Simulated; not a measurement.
Energy of cotunnite HfO2 (model structure) less that of HfO2 (space group No. 14), by level of theory

No measured value is used here.

```json
[
 {"level (code)": "LDA", "value (meV/atom)": "67"},
 {"level (code)": "PBE", "value (meV/atom)": "…"},
 {"level (code)": "PBEsol", "value (meV/atom)": "91"},
 {"level (code)": "r²SCAN", "value (meV/atom)": "116"}
]
```

Task: What belongs in the gaps?

Result: 
- PBE, value (meV/atom): 137

Density-functional levels without +SOC have no spin–orbit coupling. Each level is taken at its own relaxed cell. The program's density-functional and Hartree–Fock values are scalar-relativistic unless marked +SOC, with PAW data made under PBE.

A model structure was made by putting elements into a prototype or built by hand; it is no filed structure, need not be a known phase, and can be a saddle point held by its symmetry.
